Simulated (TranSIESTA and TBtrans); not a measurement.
Device: anthracene-2,6-diyl held by selenolate Se between two Au chains. Leads: straight Au chain, spacing 2.55 Å. Geometry: 26 atoms about the centre moved by SIESTA (PBE, SZP) to a largest force of 0.04 eV/Å, all others as built. Transport runs along z; the first 6 and the last 6 of the 42 atoms are the lead cells, repeated to infinity.

```xyz
42
Lattice="13.840 0.000 0.000 0.000 13.840 0.000 0.000 0.000 55.519" Properties=species:S:1:pos:R:3 pbc="F F T"
Au     6.920     6.920     0.000
Au     6.920     6.920     2.550
Au     6.920     6.920     5.100
Au     6.920     6.920     7.650
Au     6.920     6.920    10.200
Au     6.920     6.920    12.750
Au     6.920     6.920    15.300
Au     6.920     6.920    17.850
Au     6.871     6.919    20.375
Se     9.120     7.325    21.179
C      8.473     6.781    22.973
C      8.559     5.374    23.396
C      8.087     4.964    24.662
C      7.500     5.929    25.591
C      7.000     5.528    26.876
C      6.420     6.491    27.778
C      5.919     6.100    29.089
C      5.370     7.061    29.987
Se     4.714     6.508    31.769
C      5.282     8.468    29.567
C      5.755     8.878    28.301
C      6.342     7.911    27.372
C      6.842     8.311    26.087
C      7.423     7.349    25.184
C      7.923     7.740    23.873
H      9.018     4.607    22.657
H      8.147     3.856    24.993
H      7.063     4.418    27.197
H      5.988     4.990    29.414
H      4.820     9.233    30.307
H      5.694     9.987    27.972
H      6.777     9.423    25.770
H      7.852     8.852    23.553
Au     6.958     6.919    32.590
Au     6.920     6.920    35.119
Au     6.920     6.920    37.669
Au     6.920     6.920    40.219
Au     6.920     6.920    42.769
Au     6.920     6.920    45.319
Au     6.920     6.920    47.869
Au     6.920     6.920    50.419
Au     6.920     6.920    52.969
```

Run with TranSIESTA and TBtrans (open boundaries, self-consistent; PseudoDojo norm-conserving potentials, scalar-relativistic): PAO.BasisSize DZP, PAO.EnergyShift 0.15 eV, XC.Authors PBE, Mesh.Cutoff 150 Ry, ElectronicTemperature 300 K, TS.Voltage 0.0 eV, TBT.Elecs.Eta 0.001 eV, no spin polarisation.

Energies count from the leads' Fermi level. Transmissions are for one spin of a degenerate pair. The energy step is 0.02 eV; narrower resonances are cut or missed.

| E (eV) | T |
|---|---|
| -0.20 | 0.235 |
| -0.16 | 0.251 |
| -0.12 | 0.331 |
| -0.08 | 0.258 |
| -0.04 | 0.218 |
| 0.00 | 0.203 |
| 0.04 | 0.210 |
| 0.08 | 0.206 |
| 0.12 | 0.202 |
| 0.16 | 0.199 |
| 0.20 | 0.197 |

Question: Give the zero-bias conductance in μS and the resistance at 300 K.

Answer: At the Fermi level T = 0.203. Averaged with −∂f/∂E over the full grid (kT = 25.9 meV) it is 0.213. With G0 = 2e²/h = 77.48 μS, G = 16.5 μS and R = 1/G = 60.6 kΩ.

Question: The eigenchannels at the Fermi level transmit 0.203. What Fano factor of the shot noise follows at low temperature and bias?

Answer: F = Σ τ(1 − τ)/Σ τ = 0.162/0.203 = 0.80.

The leads' channel count changes near -0.01 eV, within the thermal window, so values at the Fermi level hang on where that band edge falls. The leads are straight chains one atom wide, held at their spacing: model electrodes, not surfaces. Semilocal functionals put molecular levels too close to the Fermi level and tend to overestimate such conductances.
